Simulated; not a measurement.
## KBr: energy against strain

KBr (rock salt, Fm-3m, 37.688 Å³/atom at rest) under an equal strain ε in the (111) plane with the normal axis free, as in a coherent film. PBE in a plane-wave DFT program (PAW, default set), 420 eV, 9×9×9 Γ-centred mesh, Fermi-Dirac smearing 0.05 eV; ions are relaxed within the symmetry of each cell.

Here s stands for strain and y for E less E0.

| strain (%) | E less E0 (meV/atom) |
|---|---|
| -2.50 | ? |
| -1.25 | 0.78 |
| -0.83 | 0.34 |
| -0.42 | 0.09 |
| 0.00 | 0.00 |
| 0.42 | 0.09 |
| 0.83 | 0.33 |
| 1.25 | 0.74 |

Problem. Using a parabola, estimate the missing y at s = -2.50 from the other rows, showing the fit.

Solution. Least squares gives y = 0.002 - 0.0120·s + 0.4847·s². Residuals (row less fit): 0.006, -0.006, -0.003, -0.002, 0.008, 0.004, -0.004; standard error 0.007 (degrees of freedom: 4). Twice the quadratic coefficient over the volume, 2 × 0.4847 meV × 10⁴ × 0.1602 / 37.688 Å³, is twice the biaxial elastic modulus of this plane = 41 ± 0.3 GPa. At the withheld row, y = 0.002 - 0.0120 × (-2.50) + 0.4847 × (-2.50)² = 3.061 meV/atom. The calculation gives 3.18 meV/atom, 0.119 meV/atom above the prediction (3.7 % of the range of y in the table). The row lies outside the fitted rows, so this is an extrapolation. From the scatter of the fitted rows alone, a prediction at this place has a standard error of 0.025 meV/atom, so the miss is 4.8 times that.

One order more, fitted to all 13 runs of the series, follows each within 0.01, so the miss is the next term of a smooth law. Rows are the converged runs of the series near zero and its far end; series whose fitted rows scatter by over a few per cent of the range, as at a crossing or softening among them, aren't shown in this form. Most that stay on the fit to the last digits aren't either.
